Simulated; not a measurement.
Start from YN in the rock salt structure (space group Fm-3m, No. 225; a = 4.906 Å). Axes: x, y, z lie along the cube axes.

Computed with PBE, PAW, 420 eV (no SOC), earlier PAW set.

Now apply this change: a pure shear with ε_xy = ε_yx = -0.0090, atoms relaxed at fixed cell.

### Question
Predict the stress tensor and what it implies for the stiffness.

### Answer
Stress of the strained cell less that of the base (GPa, compression positive):
```
   0.02    2.23    0.00
   2.23    0.02    0.00
   0.00    0.00   -0.03
```

Then −Δσ/γ with γ = 2ε = -0.0180 gives relaxed-ion elastic constants: C66 ≈ 124 GPa.

Stability against distortions was not tested.
